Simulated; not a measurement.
# Co₃Al (Pm-3m): band-structure transport figures

```
CELL_PARAMETERS angstrom
      3.52924     0.00000     0.00000
      0.00000     3.52924     0.00000
      0.00000     0.00000     3.52924
ATOMIC_POSITIONS crystal
  Al 0.00000 0.00000 0.00000
  Co 0.50000 0.50000 0.00000
  Co 0.00000 0.50000 0.50000
  Co 0.50000 0.00000 0.50000
```
The run started spin-polarised and ended ferromagnetic, with a final moment of 3.80 μB per cell.

The numbers are results of PBEsol, rigid bands (plane waves, PAW, scalar-relativistic), not measurements. Geometry: cell and atoms relaxed with PBEsol.

```yaml
density of states at the Fermi level: 6.74 states/(eV·cell), both spins
bare Sommerfeld coefficient: 4.0 mJ/(mol of atoms·K²)
drude_plasma_energy: 4.3 eV
root-mean-square Fermi velocity: 2.2e5 m/s
resistivity times τ: 26 ×10⁻²² Ω·m·s
spin_polarisation_of_the_density_of_states: -0.87
spin polarisation of the conductivity (equal τ): -0.08
```

A metal at this level (no band gap); rigid bands, thermally averaged at 300 K, both spins. The ferromagnetic order is imposed at its 0 K moment, whatever the Curie temperature. Spin-orbit coupling is left out. τ is one relaxation time for all states.

Computed structure with no diffraction record at hand here (it may be known, metastable or hypothetical): Co3Al (Pm-3m).
